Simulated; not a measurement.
BP, response to strain

Start from BP in the zinc blende structure (space group F-43m, No. 216).

```
CELL_PARAMETERS angstrom
      0.00000     2.27418     2.27418
      2.27418     0.00000     2.27418
      2.27418     2.27418     0.00000
ATOMIC_POSITIONS crystal
  B  0.00000 0.00000 0.00000
  P  0.25000 0.25000 0.25000
```

Cartesian axes are those of the cell as printed.

Strains are applied to the cell and any free atomic positions relax; under biaxial strain the out-of-plane vector relaxes too.

Computed with PBE, PAW, 420 eV (no SOC).

```json
[
 {"biaxial strain, plane normal [001], relaxed out of plane (%)": "-3", "out-of-plane strain (%)": "1.30"},
 {"biaxial strain, plane normal [001], relaxed out of plane (%)": "-2", "out-of-plane strain (%)": "0.87"},
 {"biaxial strain, plane normal [001], relaxed out of plane (%)": "-1.5", "out-of-plane strain (%)": "0.65"},
 {"biaxial strain, plane normal [001], relaxed out of plane (%)": "-1", "out-of-plane strain (%)": "0.43"},
 {"biaxial strain, plane normal [001], relaxed out of plane (%)": "-0.5", "out-of-plane strain (%)": "?"},
 {"biaxial strain, plane normal [001], relaxed out of plane (%)": "0", "out-of-plane strain (%)": "0.00"}
]
```

Question: Fit ε⊥ = −νε + γε² (strains in %) to the rows shown and predict the withheld row.

Answer: Least squares on the printed values gives ν = 0.43 (the biaxial Poisson response) and γ = 0.000 (largest residual 0.00 %); this predicts 0.22 %, and the run gives 0.22 %, in agreement.

Stability against distortions was not tested.
